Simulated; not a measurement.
**Cs2AgBiBr6: pressure series**

Start from Cs2AgBiBr6 (space group Fm-3m, No. 225).

```xyz
10
Lattice="0.0000 5.6715 5.6715 5.6715 0.0000 5.6715 5.6715 5.6715 0.0000" Properties=species:S:1:pos:R:3 pbc="T T T"
Cs     2.8358     2.8358     2.8358
Cs     8.5073     8.5073     8.5073
Ag     5.6715     5.6715     5.6715
Bi     0.0000     0.0000     0.0000
Br     2.8571     5.6715     5.6715
Br     8.4859     5.6715     5.6715
Br     5.6715     2.8571     5.6715
Br     5.6715     8.4859     5.6715
Br     5.6715     5.6715     2.8571
Br     5.6715     5.6715     8.4859
```

Cell and atoms are relaxed at each pressure.

All numbers come from r2SCAN (plane waves to 500 eV, PAW, no spin-orbit coupling).

Notes on the quantities. enthalpy: H = E + PV relative to the base's energy.

```csv
variant,band gap,lattice parameter a,enthalpy
base,1.67 eV,11.343 Å,–
pressure −2 GPa,1.88 eV,11.785 Å,-0.48 eV/atom
pressure −1 GPa,1.76 eV,11.521 Å,-0.23 eV/atom
pressure 1.8 GPa,1.56 eV,11.116 Å,+0.40 eV/atom
pressure 4.2 GPa,1.43 eV,10.894 Å,+0.90 eV/atom
pressure 9 GPa,1.24 eV,[?],+1.82 eV/atom
pressure 18 GPa,[?],10.213 Å,+3.39 eV/atom
pressure 30 GPa,[?],9.886 Å,+5.29 eV/atom
pressure 45 GPa,0.25 eV,9.601 Å,+7.45 eV/atom
pressure 60 GPa,zero,[?],+9.45 eV/atom
```

Q: Complete the table.

A: 
- pressure 9 GPa, lattice parameter a: 10.586 Å
- pressure 18 GPa, band gap: 0.95 eV
- pressure 30 GPa, band gap: 0.62 eV
- pressure 60 GPa, lattice parameter a: 9.386 Å

A case with no gap was solved on a k-mesh chosen for an insulator, which is coarse for it. Spin-orbit coupling, missing from the scalar runs, can matter with Bi. Load acts through the strain it causes; cell and atoms are relaxed under it. Whether these cells are dynamically stable was not tested. No other phases were tried under pressure. No Hubbard U is applied, and correlation can decide whether such a compound is a metal. The final runs are not spin-polarised. The zero or small gap of Cs2AgBiBr6 under pressure 45 GPa and Cs2AgBiBr6 under pressure 60 GPa can change with the level of theory.

The program is a first-principles code.
